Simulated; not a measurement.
YOF (P4/nmm, No. 129, 6 atoms in the cell; start mp-10219), treated with PBE0 (PAW).

Input file:

Input:
```yaml
crystal:
  lattice:
    - [3.8110159871, 0.0, 0.0]
    - [0.0, 3.8110159871, 0.0]
    - [0.0, 0.0, 5.4214469149]
  atoms:
    - { symbol: Y, position: [0.5, 0.0, 0.7113129691] }
    - { symbol: Y, position: [0.0, 0.5, 0.2886870309] }
    - { symbol: O, position: [0.0, 0.0, 0.5] }
    - { symbol: O, position: [0.5, 0.5, 0.5] }
    - { symbol: F, position: [0.5, 0.5, 0.0] }
    - { symbol: F, position: [0.0, 0.0, 0.0] }
basis:
  ecutwfc: 460
  ecutrho_ratio: 4
  xc_grid: 2
kpoints:
  mp_grid: { grid: [6, 6, 4] }
  band_path: { path: [[0, 0, 0], [0.244792, 0.244792, -0.5]], npoints: 1 }
hamiltonian:
  xc: pbe0
  dispersion: none
  pseudopotentials: { kind: paw }
scf:
  occupations: { method: fermi_dirac, width: 0.01 }
  convergence: { dr2_threshold: 0.0000000006 }
output:
  forces: true
  stress: true
  eigenvalues: true
  write_bands: true
```

The run printed, among other lines:

```
WARN output.stress: scf.exx.energy_threshold = 1e-6 eV is looser than the 6e-8 eV advised for a stress under a hybrid functional (1e-8 eV for each atom of the …
Crystal: 6 atoms, lattice volume = 78.740 Å³
Basis set: ecut = 460 eV, 1771 PW (Γ), exchange–correlation on 54×54×80 points (8 copies of the dense FFT grid, shifted against one another)
Bands: 30, of which v1, the nominal top of the filled ones, is band 24 counted from 1 (23 counted from 0)
Symmetry: 16 space group operations
Space group: P4/nmm (ITA 129), of the structure as read, at distance tolerance 4.3e-5 Å
k-points: 30 of 144
Functional: x = pbe(κ = 0.804, μ = 0.2195149727645171), c = pbe(β = 0.06672455060314922), warm-up for x = 0.75 pbe(κ = 0.804, μ = 0.2195149727645171) + 0.25 exact, c = pbe(β = 0.06672455060314922)
SCF iter   1: F=—  HF=-10461.591754 eV  |F-HF|=—  |Δ(HF+E_count)|=         —  Δρ=1.97e-3  dr2=1.09e-3
SCF iter   2: F=-10461.592796 eV  HF=-10461.592599 eV  |F-HF|=1.97e-4  |Δ(HF+E_count)|=   8.45e-4  Δρ=9.54e-4  dr2=3.00e-4
Crystal: 6 atoms, lattice volume = 78.740 Å³
Initial density: handed on by an earlier stage of this run
Functional: x = 0.75 pbe(κ = 0.804, μ = 0.2195149727645171) + 0.25 exact, c = pbe(β = 0.06672455060314922)
  ...
Crystal: 6 atoms, lattice volume = 78.740 Å³
SCF iter   5: F=—  HF=-10466.231057 eV  |F-HF|=—  |Δ(HF+E_count)|=   2.70e-8  Δρ=1.87e-6  dr2=1.68e-9
SCF iter   6: F=-10466.231057 eV  HF=-10466.231057 eV  |F-HF|=1.46e-11  |Δ(HF+E_count)|=  5.49e-10  Δρ=2.83e-7  dr2=1.22e-10
SCF 3 converged in 6 iterations: F = -10466.231057 eV  dr2 = 1.22e-10
Free energy (F): -10466.231057 eV
Internal energy: -10466.231057 eV  (E = F + TS)
E sigma→0 (E₀):  -10466.231057 eV
Fermi energy:    10.789631 eV
--- Stress (GPa, compression-positive) ---
        2.143844       0.000000       0.000000
        0.000000       2.143844       0.000000
        0.000000       0.000000       2.085770
  P = ⅓ Tr σ = 2.1245 GPa (21.245 kbar)
```

The PAW data were made under PBE.

Note: cell and atoms aren't relaxed at this level (pressure 2.1 GPa).

Computing time: very roughly 5 core-minutes.

A start named mp-… is a Materials Project structure, which need not be a measured phase.

The program is a quantum-chemistry and plane-wave code.
